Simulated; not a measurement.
Band offset of AlAs/ZnSe (110) on AlAs by the potential line-up, from a (110) superlattice of 6 layers of AlAs and 6 of ZnSe (both in the zinc blende type), in-plane lattice that of AlAs; the cell holds Al6As6Zn6Se6. Offsets are the edge of ZnSe less that of AlAs.

Levels used, each named beside its values: PBE (plane waves to 420 eV, PAW); HSE06 (plane waves to 420 eV, PAW). Geometries and values that name no level are of the first. Spin–orbit coupling is left out; PBE gaps are too small against experiment. Its k-point mesh 6×4×1, Fermi–Dirac width 0.01 eV. HSE06 ran on meshes of its own (5×4×5); its edges and gaps are taken over the mesh and over extra points off it, mostly where PBE has its edges.

```tsv
quantity (eV)	AlAs	ZnSe
valence edge over the bulk's mean potential (HSE06)	0.611	0.747
conduction edge over the same (HSE06)	2.743	3.004
```

In the superlattice the mean electrostatic potential energy in ZnSe lies -0.793 eV against that in AlAs (PBE).

Work out the offsets and the type of alignment.

Valence: 0.747 − (0.611) + (-0.793) = -0.66 eV. Conduction: 3.004 − (2.743) + (-0.793) = -0.53 eV. The junction is type II (staggered).
